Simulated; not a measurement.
Base system: Rh in the fcc (Cu type) structure (space group Fm-3m, No. 225; a = 3.8015 Å; relaxed with 0.1 eV smearing). Axes: x, y, z lie along the cube axes.

Method: r2SCAN (plane waves to 500 eV, PAW, no SOC).

For the base:

The shortest interatomic distance is 2.688 Å.

The change: compressive biaxial strain of 2.08 % in the plane normal to [111], as in epitaxy on a mismatched substrate; the out-of-plane cell vector and the atoms relax.

What does the calculation give for the energy relative to the base after the change?

The energy rises by 24 meV/atom.

What does the calculation give for the ratio −ε⊥/ε∥ after the change?

The ratio −ε⊥/ε∥ is 0.57.

What happens to the shortest interatomic distance?

The shortest interatomic distance decreases by 0.056 Å, from 2.688 Å to 2.632 Å.

Estimate the effect on the in-plane stress.

The mean in-plane stress (compression positive) amounts to +14.4 GPa.

No phonon test of stability was made. The final runs are not spin-polarised.

The program is an electronic-structure code.
